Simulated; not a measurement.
Effect of uniaxial strain ε_zz = +2.50 % on YN

Base system: YN in the rock salt structure (space group Fm-3m, No. 225; a = 4.820 Å). Axes: x, y, z lie along the cube axes.

It is then changed as follows: uniaxial strain ε_zz = +2.50 %, all other strain components held at zero; the atoms relax in the strained cell.

The values are results of LDA, PAW, 420 eV (no spin-orbit coupling), not measurements. Settings: 12×12×12 k-points, 0.05 eV Fermi–Dirac smearing.

* **Space group**: I4/mmm (No. 139) (base Fm-3m (No. 225))
* **Shortest interatomic distance**: 2.410 Å (base 2.410 Å)
* **Energy relative to the base (free energy F)**: +9.3 meV/atom
* **Pressure (mean of the normal stresses, compression positive)**: -4.1 GPa (base 0.0 GPa)
* **Band gap**: zero (base zero)
* **Valley order (the lowest conduction-band minima on the path, energy above the VBM, named in the base's zone)**: X along [100] 0.01 eV; X along [001] 0.08 eV (base X along ⟨100⟩ 0.02 eV)
* **Stress (xx, yy, zz, yz, xz, xy; compression positive)**: (-2.0, -2.0, -8.1, 0.0, 0.0, 0.0) GPa (rough)

Final structure:

```yaml
crystal:
  lattice:
    - [0.00000, 2.40990, 2.47015]
    - [2.40990, 0.00000, 2.47015]
    - [2.40990, 2.40990, 0.00000]
  atoms:
    - { symbol: Y, position: [0.00000, 0.00000, 0.00000] }
    - { symbol: N, position: [0.50000, 0.50000, 0.50000] }
```

Without a gap, meshes like the base's 12×12×12 leave anisotropic stresses uncertain by several tenths of a GPa, and small strain energies with them. No phonon test of stability was made. All final runs are without spin polarisation. Gaps under 0.05 eV, about the width of the smearing, are given as zero. The zero or small gap of YN can change with the level of theory.
